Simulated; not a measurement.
Cell and atoms of molten Si₂₇N₄₀B₄: The frame is taken from the liquid, at a set temperature of 3300 K (mean kinetic temperature of the stretch 3448 K), run with the CHGNet potential and a short-range wall. N atoms were pushed apart under 1.9 Å during the dynamics, to hinder bonds among them. The volume is set by the preparation, not predicted. It is a model cell: composition and starting density were chosen by hand, and all elements were melted together. Levels lie close to the Fermi energy in this frame, and no moments were tried. The stretch lasted under a few ps.

```xyz
71
Lattice="9.2159 0.0000 0.0000 0.0000 9.2159 0.0000 0.0000 0.0000 9.2159" Properties=species:S:1:pos:R:3 pbc="T T T"
Si     3.5936     1.3087     8.7790
Si     4.4349     0.6702     5.4800
Si     7.8216     1.7226     6.8980
Si     5.5527     5.0779     3.3634
Si     1.3135     0.1270     6.4234
Si     1.0442     7.8762     3.7893
Si     6.1530     6.2968     0.8357
Si     3.9323     4.6673     1.4429
Si     0.2588     0.0811     0.0439
Si     5.7415     8.6372     9.1935
Si     3.6541     4.7794     6.3725
Si     5.6452     1.8484     1.7744
Si     2.0516     4.5131     8.7933
Si     0.8616     5.0851     6.0812
Si     0.6995     4.2155     2.7160
Si     8.2187     2.2526     0.9363
Si     1.5391     2.5839     7.1973
Si     1.6652     2.3902     1.8331
Si     6.1437     7.2699     5.8048
Si     6.0210     2.9115     8.4185
Si     4.1884     7.4460     2.4331
Si     8.0985     4.6300     0.1221
Si     2.2756     8.7977     1.0605
Si     8.1651     5.2058     3.5054
Si     6.0034     2.7259     5.3919
Si     7.5832     0.3345     4.0107
Si     3.9157     6.7753     8.3029
N      0.9451     2.7579     3.4185
N      1.5000     0.9693     8.0952
N      4.7306     7.3140     6.8508
N      2.6483     7.5651     5.5457
N      1.3898     7.3353     6.0393
N      4.2326     4.1353     2.9873
N      2.7813     8.0518     2.6630
N      5.0986     4.4331     5.9999
N      6.9200     8.4699     8.0242
N      4.6896     1.3239     2.9704
N      0.6441     1.8821     5.9849
N      2.9632     2.9019     8.4021
N      0.1630     6.8100     2.9978
N      4.7098     5.6043     0.3616
N      2.1087     3.7645     5.6573
N      0.3673     0.3416     4.1510
N      2.7468     1.2130     0.9679
N      8.5791     3.7844     1.6448
N      6.9189     5.6161     2.4095
N      8.6978     5.2101     5.0232
N      6.6479     4.1916     4.3755
N      0.9599     8.0005     0.5273
N      5.4203     3.3889     0.7535
N      1.4045     5.2998     1.0329
N      5.0427     6.5618     4.4492
N      7.5346     6.3139     9.1397
N      3.1102     0.8782     6.3772
N      8.2379     0.1208     7.9834
N      3.0325     5.5279     7.6029
N      3.6552     8.0509     0.0232
N      5.2427     0.8186     0.4387
N      5.9092     1.5930     6.8165
N      7.6615     2.7333     8.6667
N      5.7984     7.9196     1.8426
N      4.1954     2.2941     5.0583
N      7.2668     1.6054     2.3735
N      7.5231     1.6470     5.1826
N      0.1723     1.2834     1.2495
N      6.3990     8.9046     5.0116
N      0.3576     4.5494     7.9732
B      4.1905     2.6182     3.7291
B      0.1672     1.8757     4.5620
B      1.1401     6.7864     1.3082
B      4.1409     6.9615     5.6695
```

These are PBE, scalar-relativistic without spin-orbit coupling (plane waves to 420 eV, PAW) values and carry that method's errors. Sampling: the zone centre alone; Fermi-Dirac width 0.1 eV; no spin polarisation. One k-point is coarse where levels lie close to the Fermi energy, as here: forces can move by some tenths of an eV/Å on a denser mesh.

### Question
What static pressure (without the ions' kinetic part) does the frame have on this sampling and cutoff?

### Answer
4.66 GPa

### Question
Give the DFT forces beside those of the CHGNet potential, and the mean absolute difference of the components.

### Answer

```tsv
atom	Fx	Fy	Fz	Fx CHGNet	Fy CHGNet	Fz CHGNet
Si1	-0.61	0.20	-1.96	0.25	-0.24	-1.77
Si2	3.19	0.05	-0.76	3.50	-0.77	-0.85
Si3	0.58	-3.56	0.90	-0.58	-1.43	0.18
Si4	2.27	1.42	4.29	2.44	1.12	3.21
Si5	1.80	1.88	0.93	2.19	2.07	0.84
Si6	2.66	3.47	1.98	1.87	3.36	1.29
Si7	3.67	1.01	4.89	2.59	1.46	3.50
Si8	-1.15	-3.73	-0.98	0.44	-3.19	-0.76
Si9	-3.32	6.55	-5.42	-2.25	5.85	-3.64
Si10	0.34	-3.19	1.95	-0.75	-2.82	2.15
Si11	-4.68	-4.32	-3.84	-4.11	-3.26	-3.40
Si12	1.50	0.07	-0.97	1.16	0.31	-0.97
Si13	-0.33	-0.57	-0.31	-0.78	-0.09	-0.84
Si14	-2.00	-0.71	0.14	-2.16	-1.45	-0.10
Si15	1.13	1.82	-3.21	-0.04	2.17	-1.56
Si16	-3.30	0.73	6.43	-3.20	1.24	4.41
Si17	3.21	0.77	0.41	2.68	1.31	0.14
Si18	0.43	-3.32	-1.65	-0.84	-2.77	-0.57
Si19	2.99	1.98	-0.80	0.81	1.52	-1.39
Si20	-4.28	-1.13	-0.91	-2.54	-1.24	-1.21
Si21	6.75	-2.42	0.28	6.26	-1.04	-0.07
Si22	2.29	2.56	-1.40	1.99	1.80	-1.40
Si23	8.02	0.31	2.21	5.74	0.62	1.50
Si24	-2.63	1.45	-0.21	-1.29	1.19	-1.18
Si25	-0.96	4.64	-0.85	-0.33	2.79	-0.23
Si26	0.75	2.25	-1.87	0.72	2.00	-2.27
Si27	1.37	-2.37	-0.25	1.19	-1.81	-0.36
N28	0.12	-3.79	2.59	0.20	-2.55	1.61
N29	-2.51	-2.52	-0.06	-2.01	-2.48	-0.40
N30	2.13	0.41	1.52	1.66	0.27	1.44
N31	1.82	-1.85	-2.31	-1.76	-1.25	-0.06
N32	-0.14	0.78	-0.95	3.35	1.02	-1.45
N33	-1.37	-2.13	2.10	-1.60	-2.35	1.82
N34	-7.84	2.55	0.43	-6.64	2.39	0.81
N35	5.61	-2.51	1.32	5.09	-2.66	-0.15
N36	2.39	0.55	-1.47	3.93	0.97	-1.31
N37	-3.67	3.11	2.83	-2.85	2.94	3.69
N38	-3.29	-2.25	0.10	-3.40	-2.35	-0.92
N39	-1.38	3.24	-1.89	-0.76	3.08	-1.31
N40	0.03	-1.60	-3.37	-0.12	-2.33	-3.49
N41	-0.09	3.69	-3.52	-0.58	2.80	-2.35
N42	0.49	4.18	3.29	0.76	3.65	3.88
N43	-1.76	-2.65	-0.13	-1.64	-1.63	0.24
N44	-2.17	-0.84	5.12	-1.94	-0.23	3.97
N45	-0.72	1.29	-3.66	-0.34	1.31	-2.06
N46	-3.52	0.48	-0.59	-2.68	0.25	-0.15
N47	3.25	0.42	5.10	2.85	0.20	3.52
N48	0.00	-2.01	-0.96	-0.21	-1.90	-0.05
N49	0.66	-6.07	1.34	0.19	-6.71	1.23
N50	-0.22	-1.43	0.77	-0.81	-0.95	0.66
N51	0.90	4.55	2.01	0.62	2.70	1.38
N52	-1.35	1.16	0.43	-1.37	0.92	0.27
N53	1.03	-3.57	-1.17	0.84	-3.04	-0.67
N54	-3.83	-2.98	2.80	-3.28	-2.42	2.72
N55	-2.85	-0.56	-0.47	-3.23	-1.68	-0.17
N56	-3.80	2.19	5.46	-3.37	1.12	4.17
N57	-1.15	2.98	0.76	-0.95	2.58	1.04
N58	-2.01	6.11	-2.02	-1.64	5.16	-2.13
N59	1.27	3.26	3.09	0.05	3.17	3.30
N60	0.63	1.32	-3.65	0.78	0.71	-2.40
N61	-0.48	-1.43	-3.31	-0.76	-1.84	-2.48
N62	2.90	2.04	-0.19	2.12	2.46	-0.33
N63	-1.50	-0.70	-0.50	-0.56	-1.07	-0.08
N64	2.75	3.60	-1.66	2.36	3.03	-1.20
N65	5.51	-3.09	-0.26	4.89	-3.06	-0.21
N66	-2.72	-4.07	1.02	-2.66	-3.21	1.05
N67	2.29	-1.08	-0.98	1.96	-0.64	-1.08
B68	1.37	-1.71	-4.31	0.87	-1.13	-4.48
B69	1.95	-0.33	-0.94	2.54	-0.71	-0.66
B70	-2.83	-3.66	1.52	-2.04	-2.85	1.43
B71	-5.62	-0.91	-4.22	-2.80	-0.38	-3.27
```
(forces in eV/Å)
Mean absolute difference 0.620 eV/Å against an r.m.s. DFT component of 2.68 eV/Å.
